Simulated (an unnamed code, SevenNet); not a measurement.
For TeO₂ (Pbca, No. 61), the machine-learned potential SevenNet-l3i5 (trained on PBE and PBE+U data) gives:

| Quantity | Result |
|---|---|
| volume per atom | 16.44 Å³/atom |
| bulk modulus B0 | 16.9 GPa |

### Question
What does r²SCAN (unnamed code, plane waves, PAW) give for the same quantities?

### Answer

- equilibrium volume per atom: 15.93 Å³/atom (falls by 3.1 %)
- bulk modulus: 25.1 GPa (goes up by 49 %)

For comparison: equilibrium volume per atom 15.36 Å³/atom (measured, temperature not stated, no zero-point or thermal correction, from a published cell, temperature and pressure not stated; literature value).

Changes are worked out from the printed values.

Unless a cell is named, each level is at its own relaxed cell (SevenNet-l3i5 16.44, r²SCAN 15.93 Å³/atom).

The unnamed code's density-functional and Hartree–Fock values are scalar-relativistic unless marked +SOC, with PAW data made under PBE.
